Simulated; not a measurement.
## A computed series for PbTiO3: element substitutions

Base system: PbTiO₃ (space group P4mm, No. 99; a = 3.8604 Å, c = 4.2601 Å).

Each row replaces one element on all its sites; cell and atoms are relaxed.

Level of theory: PBEsol, without spin-orbit coupling.

| variant | band gap | shortest interatomic distance |
|---|---|---|
| base | 1.70 eV | 1.762 Å |
| Pb → S | zero | 1.661 Å |
| Pb → Pt | 0.23 eV | 1.680 Å |
| Pb → Ir | zero | 1.681 Å |

Spin-orbit coupling, missing from the scalar runs, can matter with Pb and Pt. Whether these cells are dynamically stable was not tested. As relaxed here, TiSO3, TiPtO3 and TiIrO3 are hypothetical phases, not in the database extracts checked. No Hubbard U is applied, and correlation can decide whether such a compound is a metal. All final runs are without spin polarisation. An odd electron count without spin: TiIrO3. A zero or small gap of TiSO3 and TiPtO3 can be the functional's error rather than a property of the material.
